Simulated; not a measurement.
Start of a relaxation of Ir-slab on MoTe2 (a run towards one local minimum of the spacing) (MoTe2 trigonal-prismatic (1H); layers strained to one cell):

```
CELL_PARAMETERS angstrom
      7.00722     0.00000     0.00000
     -3.50361     6.06843     0.00000
      0.00000     0.00000    31.17100
ATOMIC_POSITIONS crystal
  Te 0.33333 0.16667 0.28873
  Te 0.33333 0.66667 0.28873
  Te 0.83333 0.16667 0.28873
  Te 0.83333 0.66667 0.28873
  Mo 0.16667 0.33333 0.34680
  Mo 0.16667 0.83333 0.34680
  Mo 0.66667 0.33333 0.34680
  Mo 0.66667 0.83333 0.34680
  Te 0.33333 0.16667 0.40486
  Te 0.33333 0.66667 0.40486
  Te 0.83333 0.16667 0.40486
  Te 0.83333 0.66667 0.40486
  Ir 0.19048 0.23809 0.49790
  Ir 0.33333 0.66667 0.49790
  Ir 0.47619 0.09524 0.49790
  Ir 0.61905 0.52381 0.49790
  Ir 0.76190 0.95238 0.49790
  Ir 0.90476 0.38095 0.49790
  Ir 0.04762 0.80952 0.49790
  Ir 0.38095 0.47619 0.56902
  Ir 0.52381 0.90476 0.56902
  Ir 0.66667 0.33333 0.56902
  Ir 0.80952 0.76191 0.56902
  Ir 0.95238 0.19048 0.56902
  Ir 0.09524 0.61905 0.56902
  Ir 0.23810 0.04762 0.56902
  Ir 0.42857 0.28571 0.64015
  Ir 0.57143 0.71429 0.64015
  Ir 0.71429 0.14286 0.64015
  Ir 0.85714 0.57143 0.64015
  Ir 0.00000 0.00000 0.64015
  Ir 0.14286 0.42857 0.64015
  Ir 0.28571 0.85714 0.64015
  Ir 0.19048 0.23809 0.71127
  Ir 0.33333 0.66667 0.71127
  Ir 0.47619 0.09524 0.71127
  Ir 0.61905 0.52381 0.71127
  Ir 0.76190 0.95238 0.71127
  Ir 0.90476 0.38095 0.71127
  Ir 0.04762 0.80952 0.71127
```

Level of theory: PBE+D3(BJ) (plane waves to 420 eV, PAW). Scalar-relativistic, without spin–orbit coupling; the runs are not spin-polarised. Its k-point mesh 6×6×1, Fermi–Dirac width 0.05 eV. A dipole correction is on.

Held fixed: the whole cell; x and y of atoms 27, 28, 29, 30, 31, 32, 33, 34, 35, 36, 37, 38, 39, 40 are held; free forces relaxed under 0.02 eV/Å.

### Question
What does it relax into, and how much energy is released?

### Answer
The energy falls by 0.753 eV, and the end has space group P3, which the start had and the run cannot lower; the largest move of an atom within the cell is 0.298 Å (Te12).

```
CELL_PARAMETERS angstrom
      7.00722     0.00000     0.00000
     -3.50361     6.06843     0.00000
      0.00000     0.00000    31.17100
ATOMIC_POSITIONS crystal
  Te 0.33493 0.16713 0.29585
  Te 0.33333 0.66667 0.29761
  Te 0.83287 0.16781 0.29585
  Te 0.83219 0.66507 0.29585
  Mo 0.16230 0.32395 0.35452
  Mo 0.16165 0.83770 0.35452
  Mo 0.66667 0.33333 0.35476
  Mo 0.67605 0.83835 0.35452
  Te 0.33523 0.16392 0.41439
  Te 0.33333 0.66667 0.40850
  Te 0.83608 0.17131 0.41439
  Te 0.82869 0.66477 0.41439
  Ir 0.19195 0.23761 0.49451
  Ir 0.33333 0.66667 0.49139
  Ir 0.47449 0.09499 0.49397
  Ir 0.62049 0.52551 0.49397
  Ir 0.76239 0.95433 0.49451
  Ir 0.90501 0.37951 0.49397
  Ir 0.04567 0.80805 0.49451
  Ir 0.38211 0.47689 0.56518
  Ir 0.52311 0.90522 0.56518
  Ir 0.66667 0.33333 0.56568
  Ir 0.80871 0.76320 0.56591
  Ir 0.95448 0.19129 0.56591
  Ir 0.09478 0.61789 0.56518
  Ir 0.23680 0.04552 0.56591
  Ir 0.42857 0.28571 0.63712
  Ir 0.57143 0.71429 0.63710
  Ir 0.71429 0.14286 0.63712
  Ir 0.85714 0.57143 0.63712
  Ir 0.00000 0.00000 0.63723
  Ir 0.14286 0.42857 0.63710
  Ir 0.28571 0.85714 0.63710
  Ir 0.19048 0.23810 0.70850
  Ir 0.33333 0.66667 0.70821
  Ir 0.47619 0.09524 0.70849
  Ir 0.61905 0.52381 0.70849
  Ir 0.76190 0.95238 0.70850
  Ir 0.90476 0.38095 0.70849
  Ir 0.04762 0.80952 0.70850
```
